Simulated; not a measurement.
Input and output of a self-consistent single point for WC (P1, 2 atoms in the cell) (unnamed code).

Method: PBE (plane waves, PAW; the unnamed code).

```
WC
1.0
    2.91659     0.00000     0.00000
   -1.45829     2.52584     0.00000
    0.00000     0.00000     2.83944
W C
1 1
Direct
  0.99433   0.99532   0.00464
  0.67234   0.33801   0.49536
```

Reference input (self-consistent single point, DFT, PBE, plane waves, default PAW files): kpoints.mp_grid.grid = 10 10 9; hamiltonian.xc = pbe; hamiltonian.pseudopotentials = {kind: paw} (the program's default PAW files); scf.occupations.method = fermi_dirac; scf.occupations.width = 0.1 eV. This run's input differs from it in these lines:

Unnamed-code input:
```diff
@@ -11,3 +11,3 @@
   mp_grid:
-    grid: [10, 10, 9]
+    grid: [32, 32, 28]
 hamiltonian:
```

The program printed (abridged):

```
SCF iter   1: F=—  HF=-10636.047528 eV  |F-HF|=—  |Δ(HF+E_count)|=         —  Δρ=7.07e-3  dr2=2.41e-3  ethr=1.77e-3  ⟨swp⟩=5.2  Hψ=908034  notcnv=0
all-band conjugate gradients solve this SCF's bands
preconditioner: auto → none
SCF iter   2: F=—  HF=-10636.050049 eV  |F-HF|=—  |Δ(HF+E_count)|=   2.52e-3  Δρ=4.11e-3  dr2=8.55e-4  ethr=1.34e-5  ⟨swp⟩=2.0  Hψ=361303  notcnv=0
SCF iter   3: F=—  HF=-10636.051084 eV  |F-HF|=—  |Δ(HF+E_count)|=   1.03e-3  Δρ=3.82e-4  dr2=2.86e-5  ethr=4.75e-6  ⟨swp⟩=2.2  Hψ=269718  notcnv=0
SCF iter   4: F=—  HF=-10636.051072 eV  |F-HF|=—  |Δ(HF+E_count)|=   1.16e-5  Δρ=1.30e-4  dr2=2.37e-6  ethr=1.59e-7  ⟨swp⟩=2.9  Hψ=320970  notcnv=0
iter 5 did not close the SCF: its close was put off for the readings that it lacked (scf_convergence_deferred on its scf_iter line)
SCF iter   5: F=-10636.051073 eV  HF=-10636.051073 eV  |F-HF|=6.54e-8  |Δ(HF+E_count)|=   2.51e-7  Δρ=2.43e-5  dr2=9.74e-8  ethr=1.32e-8  ⟨swp⟩=2.0  Hψ=300316  notcnv=0
SCF iter   6: F=-10636.051073 eV  HF=-10636.051073 eV  |F-HF|=5.34e-9  |Δ(HF+E_count)|=   3.40e-8  Δρ=6.38e-6  dr2=7.96e-9  ethr=5.41e-10  ⟨swp⟩=2.7  Hψ=711788  notcnv=0
SCF 1 converged in 6 iterations: F = -10636.051073 eV  dr2 = 7.96e-9
Free energy (F): -10636.051073 eV
Internal energy: -10636.041131 eV  (E = F + TS)
E sigma→0 (E₀):  -10636.046102 eV
Entropy (-TS):   -0.009942 eV (-4.971 meV/atom)
Fermi energy:    20.414621 eV
--- Forces (eV/Å), atoms counted from 1 ---
  atom   1  W      0.29028600     0.36650501    -0.36328732
  atom   2  C     -0.29027737    -0.36649110     0.36322854
--- Stress (GPa, compression-positive) ---
        1.582506      -0.764772      -0.184809
       -0.764772       3.458729      -0.242848
       -0.184809      -0.242848       3.388264
  P = ⅓ Tr σ = 2.8098 GPa (28.098 kbar)
  The stress holds the Pulay correction. Without it, at fixed plane waves, as pw.x and ABINIT print it: P = 2.5020 GPa
WARN dft: the process's memory footprint reached at least 3.15 GiB, over the run's memory maximum of 3.09 GiB, but the memory guard recorded no overrun …
To give a later run more room: The budget is ten elevenths of this run's memory maximum, which was set by `override`, `--max-ram` …
```

The run converged in 6 iterations. Against the reference run the free energy rises by 1.3 meV/atom, the pressure hardly changes (2.80 to 2.81 GPa) and the largest force moves little (0.600 to 0.592 eV/Å). The full log also holds: “iter 5 did not close the SCF: its close was put off for the readings that it lacked (scf_convergence_deferred on its scf_iter line)”.

The starting cell comes from a database of computed structures (which also holds hypothetical and non-ambient phases and stackings), without a prior relaxation at this level. Its atoms were displaced at random from the sites of space group no. 187. Spin polarisation is off. The unnamed code's pressure includes its estimate of the finite-basis (Pulay) stress.

Cost on one core of a shared machine: roughly 6 min.
